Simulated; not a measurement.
Cl on the 1x1 (001) (indexed on the two-atom tetragonal cell) surface of TiAl (cut with top plane Al), one in a 2x2 cell, energies for each (31.9 Å²). Energies are against ½ Cl2(g), without zero-point or thermal terms; each row is named by its start.

The numbers are results of PBE (plane waves to 420 eV, PAW), not measurements.

Slab: 21 atoms, 7.9 Å thick at the start under the adsorbate (thin: gaps and levels are the slab's own); k 5x5x1, smearing 0.1 eV, dipole-corrected; 8 atoms held, the rest relaxed; each run with such symmetry as its start has; no spin, no spin-orbit, no U, no dispersion correction.

A negative adsorption energy means that the adsorbate is more stable on the surface than in its reference. Heights count from the host atoms within 0.3 Å of the top one.

| starting site | E_ads (eV) | height (Å) | nearest host atom (Å) | bonded to | Δ work function (eV) | lateral drift (Å) |
|---|---|---|---|---|---|---|
| top Al | -2.50 | [?] | Al 2.19 | Al | 0.97 | 0.0 |
| hollow Al-Al-Al-Al over Ti at depth 1.9 Å (bound, with long Al–Cl distances; held over the hollow by symmetry) | -2.07 | 2.03 | Al 2.84 | no single short bond; 4 Al at equal, long distance | 0.39 | 0.0 |
| bridge Al-Al (span 2.8 Å) | [?] | 2.05 | Al 2.42 | 2 Al | 0.18 | 0.0 |

Problem. What belongs in the gaps?

Solution. 
- top Al, height (Å): 2.31
- bridge Al-Al (span 2.8 Å), E_ads (eV): -2.56
